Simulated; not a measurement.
**A series of runs on Zr2CuS4 (Fd-3m, 14 atoms in the cell)**

```yaml
crystal:
  lattice:
    - [0.00000, 5.12310, 5.12310]
    - [5.12310, 0.00000, 5.12310]
    - [5.12310, 5.12310, 0.00000]
  atoms:
    - { symbol: Zr, position: [0.62500, 0.62500, 0.62500] }
    - { symbol: Zr, position: [0.12500, 0.62500, 0.62500] }
    - { symbol: Zr, position: [0.62500, 0.62500, 0.12500] }
    - { symbol: Zr, position: [0.62500, 0.12500, 0.62500] }
    - { symbol: Cu, position: [0.00000, 0.00000, 0.00000] }
    - { symbol: Cu, position: [0.25000, 0.25000, 0.25000] }
    - { symbol: S, position: [0.37500, 0.37500, 0.37500] }
    - { symbol: S, position: [0.37500, 0.87500, 0.87500] }
    - { symbol: S, position: [0.37500, 0.37500, 0.87500] }
    - { symbol: S, position: [0.87500, 0.37500, 0.87500] }
    - { symbol: S, position: [0.87500, 0.37500, 0.37500] }
    - { symbol: S, position: [0.87500, 0.87500, 0.87500] }
    - { symbol: S, position: [0.37500, 0.87500, 0.37500] }
    - { symbol: S, position: [0.87500, 0.87500, 0.37500] }
```

Base run A: LDA (PW92), default PAW files made with PBE, self-consistent single point.

Its settings: basis.ecutwfc = 420 eV; kpoints.mp_grid.grid = 3 3 3; hamiltonian.xc = lda; hamiltonian.pseudopotentials = {kind: paw} (the program's default PAW files); scf.occupations.method = gaussian; scf.occupations.width = 0.1 eV.

The starting cell comes from a database of published, mostly measured structures (it also holds non-ambient and calculated ones), without a prior relaxation at this level. Its lattice was rescaled by a random factor within 2.5 % of one. Spin polarisation is off. The program's pressure includes its estimate of the finite-basis (Pulay) stress.

ΔF is the free energy per atom less that of run A. The 3 3 3 mesh is coarse for this metal: up to a width of 0.05 eV, TS grows about linearly with the width, as for a few partly filled levels at the Fermi energy, not quadratically as on a dense mesh. The small shifts at these widths therefore belong to this mesh.

```json
[
 {"run": "A", "scf.occupations.width": "0.1 eV", "ΔF (meV/atom)": "0.00", "pressure (GPa)": "-1.53", "largest force (eV/Å)": "0.167", "TS (meV/atom)": "2.5"},
 {"run": "B", "scf.occupations.width": "0.002 eV", "ΔF (meV/atom)": "2.3", "pressure (GPa)": "-1.52", "largest force (eV/Å)": "0.169", "TS (meV/atom)": "0.0"},
 {"run": "C", "scf.occupations.width": "0.01 eV", "ΔF (meV/atom)": "2.1", "pressure (GPa)": "-1.52", "largest force (eV/Å)": "0.169", "TS (meV/atom)": "0.2"},
 {"run": "D", "scf.occupations.width": "0.025 eV", "ΔF (meV/atom)": "1.74", "pressure (GPa)": "-1.52", "largest force (eV/Å)": "0.169", "TS (meV/atom)": "0.6"},
 {"run": "E", "scf.occupations.width": "0.05 eV", "ΔF (meV/atom)": "1.17", "pressure (GPa)": "-1.52", "largest force (eV/Å)": "0.169", "TS (meV/atom)": "1.1"},
 {"run": "F", "scf.occupations.width": "0.15 eV", "ΔF (meV/atom)": "-1.43", "pressure (GPa)": "-1.52", "largest force (eV/Å)": "0.161", "TS (meV/atom)": "4.8"},
 {"run": "G", "scf.occupations.width": "0.2 eV", "ΔF (meV/atom)": "-3.2", "pressure (GPa)": "-1.52", "largest force (eV/Å)": "0.159", "TS (meV/atom)": "7.7"},
 {"run": "H", "scf.occupations.width": "0.3 eV", "ΔF (meV/atom)": "-7.7", "pressure (GPa)": "-1.50", "largest force (eV/Å)": "0.164", "TS (meV/atom)": "15.3"},
 {"run": "I", "scf.occupations.width": "0.5 eV", "ΔF (meV/atom)": "-20.3", "pressure (GPa)": "-1.41", "largest force (eV/Å)": "0.175", "TS (meV/atom)": "37.7"},
 {"run": "J", "scf.occupations.width": "0.8 eV", "ΔF (meV/atom)": "-49.0", "pressure (GPa)": "-1.19", "largest force (eV/Å)": "0.169", "TS (meV/atom)": "94.2"}
]
```

Run J against A: The free energy drops by 49.0 meV/atom, the pressure goes from -1.53 to -1.19 GPa and the largest force moves little (0.167 to 0.169 eV/Å).

Run B against A: The free energy goes up by 2.3 meV/atom, the pressure moves little (-1.53 to -1.52 GPa) and the largest force moves little (0.167 to 0.169 eV/Å).

Keys are those of the program.
